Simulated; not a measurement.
Start of a relaxation of Al-slab on Co-slab (a run towards one local minimum of the spacing) (layers strained to one cell; started ferromagnetic):

```
CELL_PARAMETERS angstrom
      4.89044     0.00000     0.00000
     -2.44522     4.23524     0.00000
      0.00000     0.00000    33.19800
ATOMIC_POSITIONS crystal
  Co 0.16667 0.33333 0.27110
  Co 0.16667 0.83333 0.27110
  Co 0.66667 0.33333 0.27110
  Co 0.66667 0.83333 0.27110
  Co 0.33333 0.16667 0.33119
  Co 0.33333 0.66667 0.33119
  Co 0.83333 0.16667 0.33119
  Co 0.83333 0.66667 0.33119
  Co 0.16667 0.33333 0.39129
  Co 0.16667 0.83333 0.39129
  Co 0.66667 0.33333 0.39129
  Co 0.66667 0.83333 0.39129
  Co 0.33333 0.16667 0.45138
  Co 0.33333 0.66667 0.45138
  Co 0.83333 0.16667 0.45138
  Co 0.83333 0.66667 0.45138
  Al 0.33333 0.00000 0.51916
  Al 0.66667 0.66667 0.51916
  Al 0.00000 0.33333 0.51916
  Al 0.66667 0.33333 0.58907
  Al 0.00000 0.00000 0.58907
  Al 0.33333 0.66667 0.58907
  Al 0.66667 0.00000 0.65898
  Al 0.00000 0.66667 0.65898
  Al 0.33333 0.33333 0.65898
  Al 0.33333 0.00000 0.72889
  Al 0.66667 0.66667 0.72889
  Al 0.00000 0.33333 0.72889
```
Starting moments (μB, in the order of the record's atoms Co Co Co Co Co Co Co Co Co Co Co Co Co Co Co Co Al Al Al Al Al Al Al Al Al Al Al Al): 1.7 1.7 1.7 1.7 1.7 1.7 1.7 1.7 1.7 1.7 1.7 1.7 1.7 1.7 1.7 1.7 0.0 0.0 0.0 0.0 0.0 0.0 0.0 0.0 0.0 0.0 0.0 0.0.

All values below come from PBE+D3(BJ) (plane waves to 420 eV, PAW). No spin–orbit coupling. Its k-point mesh 9×9×1, Fermi–Dirac width 0.05 eV. A dipole correction is on.

Held fixed: the whole cell; x and y of atoms 23, 24, 25, 26, 27, 28 are held; free forces relaxed under 0.012 eV/Å.

Question: What does it relax into, and how much energy is released?

Answer: The energy falls by 0.342 eV, and the end has space group P3, which the start had and the run cannot lower; the largest move of an atom within the cell is 0.163 Å (Co14).

```
CELL_PARAMETERS angstrom
      4.89044     0.00000     0.00000
     -2.44522     4.23524     0.00000
      0.00000     0.00000    33.19800
ATOMIC_POSITIONS crystal
  Co 0.16591 0.33324 0.27350
  Co 0.16733 0.83409 0.27350
  Co 0.66667 0.33333 0.27348
  Co 0.66676 0.83267 0.27350
  Co 0.33281 0.16791 0.33287
  Co 0.33333 0.66667 0.33261
  Co 0.83209 0.16490 0.33287
  Co 0.83510 0.66719 0.33287
  Co 0.16115 0.33448 0.39453
  Co 0.17333 0.83885 0.39453
  Co 0.66667 0.33333 0.39426
  Co 0.66552 0.82667 0.39453
  Co 0.33425 0.18857 0.45338
  Co 0.33333 0.66667 0.45630
  Co 0.81143 0.14568 0.45338
  Co 0.85432 0.66575 0.45338
  Al 0.33277 0.98648 0.51701
  Al 0.65371 0.66723 0.51701
  Al 0.01352 0.34629 0.51701
  Al 0.66667 0.33333 0.58517
  Al 0.00000 0.00000 0.58520
  Al 0.33333 0.66667 0.58643
  Al 0.66667 0.00000 0.65482
  Al 0.00000 0.66667 0.65482
  Al 0.33333 0.33333 0.65482
  Al 0.33333 0.00000 0.72547
  Al 0.66667 0.66667 0.72547
  Al 0.00000 0.33333 0.72547
```
Starting moments (μB, in the order of the record's atoms Co Co Co Co Co Co Co Co Co Co Co Co Co Co Co Co Al Al Al Al Al Al Al Al Al Al Al Al): 1.7 1.7 1.7 1.7 1.7 1.7 1.7 1.7 1.7 1.7 1.7 1.7 1.7 1.7 1.7 1.7 0.0 0.0 0.0 0.0 0.0 0.0 0.0 0.0 0.0 0.0 0.0 0.0.
